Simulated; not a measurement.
Take WSe₂ (space group P6_3/mmc, No. 194; a = 3.230 Å, c = 12.411 Å; layered, stacked along the Cartesian z axis) as the base. Axes: x lies along a and z along c of the hexagonal cell.

All numbers come from plane-wave PAW DFT at the PBEsol-D3(BJ) level (unnamed code 420 eV), scalar-relativistic without spin-orbit coupling.

Modification: an isotropic linear strain of +0.60 %; the atoms relax in the strained cell.

Task: Predict the stress tensor and what it implies for the stiffness.

Result: Stress of the strained cell less that of the base (GPa, compression positive):
```
  -1.67    0.00    0.00
   0.00   -1.67    0.00
   0.00    0.00   -0.83
```

Then B = −ΔP/(ΔV/V₀) with ΔV/V₀ = 0.0181 gives secant stiffness values (nonlinear terms included at this strain): B (at held cell shape, above the free-shape value) ≈ 77 GPa.

No phonon test of stability was made.
